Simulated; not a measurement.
N2 on monolayer 1H WS2, one in a 3x3 cell, energies for each (79.2 Å²). Energies are against N2(g), without zero-point or thermal terms; each row is named by its start.

Level of theory: PBE with D3(BJ) dispersion (plane waves to 420 eV, PAW).

Model: 29-atom slab, 2x2x1 mesh, Fermi-Dirac 0.01 eV, dipole correction, 1 atoms held, the rest relaxed; each run with such symmetry as its start has; no spin, no spin-orbit, no U.

A negative adsorption energy means that the adsorbate is more stable on the surface than in its reference. Heights count from the host atoms within 0.3 Å of the top one.

```
starting site            E_ads (eV)  height (Å)  nearest host atom (Å)                     bonded to  change of the vacuum step (eV)  lateral drift (Å)
-----------------------  ----------  ----------  ---------------------  ----------------------------  ------------------------------  -----------------
top S                         -0.10        3.31                 S 3.48  none within bonding distance                           -0.01                1.1
over W at depth 1.6 Å         -0.10        3.01                 S 3.53  none within bonding distance                           -0.01                0.0
hollow S-S-S                  -0.11        3.12                 S 3.61  none within bonding distance                           -0.01                0.0
bridge S-S (span 3.2 Å)       -0.12        3.16                 S 3.60  none within bonding distance                           -0.02                0.7
```
